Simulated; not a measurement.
A structure of CdI2 on CdI2 (CdI2 octahedral (1T); facing I atop I, which symmetry holds and which is mostly a maximum against sliding) off equilibrium:

```
CELL_PARAMETERS angstrom
      4.24647     0.00000     0.00000
     -2.12323     3.67755     0.00000
      0.00000     0.00000    28.18000
ATOMIC_POSITIONS crystal
  I  0.66667 0.33333 0.31938
  Cd 0.00000 0.00000 0.38041
  I  0.33333 0.66667 0.44145
  I  0.33333 0.66667 0.55855
  Cd 0.66667 0.33333 0.61959
  I  0.00000 0.00000 0.68062
```

The numbers are results of PBE+D3(BJ) (plane waves to 420 eV, PAW), not measurements. Scalar-relativistic, without spin–orbit coupling. Its k-point mesh 9×9×1, Fermi–Dirac width 0.01 eV. A dipole correction is on.

**Question.** What forces act on the atoms (eV/Å, in the order given)?

**Answer.** 
```
atom     Fx     Fy      Fz
----  -----  -----  ------
I1    0.000  0.000  -0.092
Cd2   0.000  0.000  -0.077
I3    0.000  0.000  -0.864
I4    0.000  0.000   0.863
Cd5   0.000  0.000   0.077
I6    0.000  0.000   0.092
```
